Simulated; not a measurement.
The starting structures come from a database of crystals and need not be the phases stable at ambient conditions.

Evanescent states of CdSe2 (Pa-3, not sure to be the ambient phase, 12 atoms a cell, 25.6 Å³ an atom, -2 GPa at this level) along the normal of (111)

Calculation: r2SCAN (plane waves, PAW).

No gap correction and no spin-orbit coupling.

Energies count from the valence-band top; κ is the least over a 6×6 mesh across the current.

| E (eV) | κ (1/Å) | where |
|---|---|---|
| 0.04 | 0.064 | Γ |
| 0.10 | 0.109 | Γ |
| 0.17 | 0.139 | Γ |
| 0.24 | [?] | Γ |
| 0.32 | [?] | off Γ |
| 0.39 | [?] | off Γ |
| 0.46 | [?] | off Γ |
| 0.53 | [?] | off Γ |
| 0.59 | [?] | off Γ |
| 0.67 | [?] | off Γ |
| 0.73 | [?] | off Γ |
| 0.81 | 0.126 | off Γ |
| 0.88 | 0.104 | off Γ |
| 0.94 | 0.068 | off Γ |

Task: What belongs in the gaps?

Result: 
- 0.24, κ (1/Å): 0.162
- 0.32, κ (1/Å): 0.175
- 0.39, κ (1/Å): 0.174
- 0.46, κ (1/Å): 0.171
- 0.53, κ (1/Å): 0.166
- 0.59, κ (1/Å): 0.160
- 0.67, κ (1/Å): 0.152
- 0.73, κ (1/Å): 0.141
